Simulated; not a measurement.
We consider CaF2 (Pnma, No. 62, 12 atoms in the cell; start mp-10464; a measured phase of this formula has another space group), described by r²SCAN+rVV10 (PAW).

Settings: plane-wave cutoff 560 eV, 6×10×6 k mesh (along the axes of the cell as run), Fermi–Dirac smearing 0.01 eV, scalar-relativistic PAW data made under PBE.

Cell (relaxed at this level):

Space group Pnma (No. 62); a = 5.8984 Å, b = 3.5398 Å, c = 6.9448 Å, α = 90.00°, β = 90.00°, γ = 90.00°

```tsv
atom	site	symmetry	x	y	z
Ca	4c	.m.	0.2487	0.2500	0.8873
F	4c	.m.	0.4773	0.2500	0.1659
F	4c	.m.	0.1432	0.7500	0.0729
```

**Question.** What does this level give for the band gap?

**Answer.** 
band gap: 8.76 eV (on the SCF k mesh)

Note: the relaxation could not lower the start's symmetry, so the cell can be a saddle point above a distorted one.

Static lattice: no zero-point or thermal effects.

It cost roughly 15 core-minutes of CPU time.

A start named mp-… is a Materials Project structure, which need not be a measured phase.
